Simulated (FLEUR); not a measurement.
FLEUR run on Fe (Im-3m, 1 atom in the cell): self-consistent single point.

Method: PBE, all-electron FLAPW (FLEUR), scalar-relativistic valence.

The change in words: lattice scaled by 0.98. Reference geometry:
```
Fe
1.0
   -1.43500     1.43500     1.43500
    1.43500    -1.43500     1.43500
    1.43500     1.43500    -1.43500
Fe
1
Direct
  0.00000   0.00000   0.00000
```
Moments meant for the start (each program seeds them in its own way; μB, in the order of the atoms Fe): 2.5.

Reference input (self-consistent single point, DFT, PBE, all-electron FLAPW (FLEUR), scalar-relativistic valence): Kmax = 3.7 1/bohr; GmaxXC = 14.8 1/bohr; xcFunctional = pbe; jspins = 2; l_soc = F; mode = hist; fermiSmearingEnergy = 0.00367493 Htr; mesh (inpgen div1-3) = 11 11 11; inpgen gamma flag = false; Gmax = 14.8 1/bohr; numbands = 0; maxIterBroyd = 15. This run's input differs from it in these lines:

```diff
@@ -3,5 +3,5 @@
 &input film=f /
--1.4350000000 1.4350000000 1.4350000000
-1.4350000000 -1.4350000000 1.4350000000
-1.4350000000 1.4350000000 -1.4350000000
+-1.4063000000 1.4063000000 1.4063000000
+1.4063000000 -1.4063000000 1.4063000000
+1.4063000000 1.4063000000 -1.4063000000
 1.8897261246
@@ -42,5 +42,5 @@
          <bravaisMatrix>
-            <row-1>   -2.7117569888010000     2.7117569888010000     2.7117569888010000</row-1>
-            <row-2>    2.7117569888010000    -2.7117569888010000     2.7117569888010000</row-2>
-            <row-3>    2.7117569888010000     2.7117569888010000    -2.7117569888010000</row-3>
+            <row-1>   -2.6575218490249801     2.6575218490249801     2.6575218490249801</row-1>
+            <row-2>    2.6575218490249801    -2.6575218490249801     2.6575218490249801</row-2>
+            <row-3>    2.6575218490249801     2.6575218490249801    -2.6575218490249801</row-3>
          </bravaisMatrix>
```

Output (repeated stretches shortened):

```
 Iteration:     1   Distance:      13.67880388 me/bohr^3
 Iteration:     2   Distance:      11.24830489 me/bohr^3
 Iteration:     3   Distance:       7.71834217 me/bohr^3
 Iteration:     4   Distance:       6.05707065 me/bohr^3
 Iteration:     5   Distance:       1.09108435 me/bohr^3
   [... 10 lines left out ...]
 Iteration:    16   Distance:       0.00008984 me/bohr^3
 Iteration:    17   Distance:       0.00005709 me/bohr^3
 Iteration:    18   Distance:       0.00001988 me/bohr^3
 Iteration:    19   Distance:       0.00000632 me/bohr^3
 Run finished successfully
 Stop message:
   Structural relaxation: Done

[file out, last iteration]
             iter=     20
[...]
          total density-effective poten   -2.0243741951E+03
          total charge density-energy d   -5.5956243937E+01
 Updated energy parameters for spin:           1
 Updated energy parameters for spin:           2
[...]
 fermi energy and band-weighting factors:

[...]
FERMIE:
          first approx. to ef    (T=0)  :   0.405045 htr   (energy of the highest occ. eigenvalue)
          number of occ. states  (T=0)  :        894
          first approx. to seigv (T=0)  : -12.228638 htr
          sum of weights of occ. states :  16.003005
          sum of semicore charge        :   0.000000 e
FERHIS:  Fermi-Energy by histogram:
          bandgap                     :   0.000031 htr
   [... lines left out ...]
          charge neutrality (T=0)     :   0.003005    (zero if the highest occ. eigenvalue is "entirely" occupied)
     EF_NEWTON:  Adjust Fermi-Energy by Newton-Method.
 Direct bandgap for spin            1 :    3.5443705007296433E-003  Htr
 Direct bandgap for spin            2 :    2.0148635045315721E-002  Htr
 ---->    free energy=                     -1272.8009275370 htr
   [... lines left out ...]
SPIN-1 FORCE FOR ATOM TYPE=  1  X=  0.000   Y=  0.000   Z=  0.000      FX_SP = 0.000000 FY_SP = 0.000000 FZ_SP = 0.000000
SPIN-2 FORCE FOR ATOM TYPE=  1  X=  0.000   Y=  0.000   Z=  0.000      FX_SP = 0.000000 FY_SP = 0.000000 FZ_SP = 0.000000
 ***** TOTAL FORCES ON ATOMS *****
 TOTAL FORCE FOR ATOM TYPE=  1  X=  0.000   Y=  0.000   Z=  0.000
                       FX_TOT= 0.000000 FY_TOT= 0.000000 FZ_TOT= 0.000000
 Structural relaxation: Done
```

The run converged in 19 iterations. FLEUR gives forces in its relaxation mode, with a further iteration, so its stop message speaks of a relaxation. Against the reference run the free energy goes down by 1.1 meV/atom and the size of the net moment goes from 2.26 to 2.19 μB/atom.

The starting cell has typed, rounded lattice constants, without a prior relaxation at this level. For this run, on top of that: lattice scaled by 0.98. With one magnetic atom in the cell only a parallel order is possible. Values depend on the basis (sphere radii, cutoffs, local orbitals) and the k-mesh, which need not be converged. The change in free energy is so small that errors from these can be as large as the change itself, so it doesn't show how much the compression lowers the energy. The log's line on a gap gives a spacing of levels on this mesh, which the program prints for metals too.

Cost on one core of a shared machine: roughly 30 s.
